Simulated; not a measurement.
**Effect of uniaxial strain ε_xx = −0.60 % on ZnS**

The reference is ZnS in the wurtzite structure (space group P6_3mc, No. 186; a = 3.7822 Å, c = 6.2077 Å). Axes: x lies along a and z along c of the hexagonal cell.

The change: the cell is compressed by 0.60 % along x with no lateral relaxation, atoms relaxed at fixed cell.

Level of theory: DFT with PBEsol, PAW potentials and a 420 eV plane-wave cutoff, without spin-orbit coupling. k-mesh 10×10×6 (Γ-centred); smearing 0.05 eV (Fermi–Dirac).

The volume per atom drops by 0.12 Å³ (19.23 Å³ → 19.11 Å³) and the space group changes from P6_3mc (No. 186) to Cmc2_1 (No. 36). The shortest interatomic distance decreases by 0.0102 bohr to 4.372 bohr and the energy is nearly the same. The band gap hardly moves (2.15 eV against 2.16 eV) and the gap character remains direct at Γ. The electron mass goes from 0.16 mₑ along c, 0.18 mₑ across (at Γ) to 0.16 mₑ along z, 0.18 mₑ across (at Γ) and the valence-band top at Γ (three highest levels, from the VBM) becomes 0.00, -0.03, -0.12 eV (base: 0.00, 0.00, -0.09 eV). The stress (xx, yy, zz, yz, xz, xy; compression positive) is (0.76, 0.36, 0.28, 0.00, 0.00, 0.00) GPa.

Cost of the whole job for the changed cell (relaxation, final SCF and bands): around 60 core-seconds (rough).

Masses are band curvatures over ±0.01 Å⁻¹ around the edge. No phonon test of stability was made. k-point labels follow each cell's own Brillouin zone.
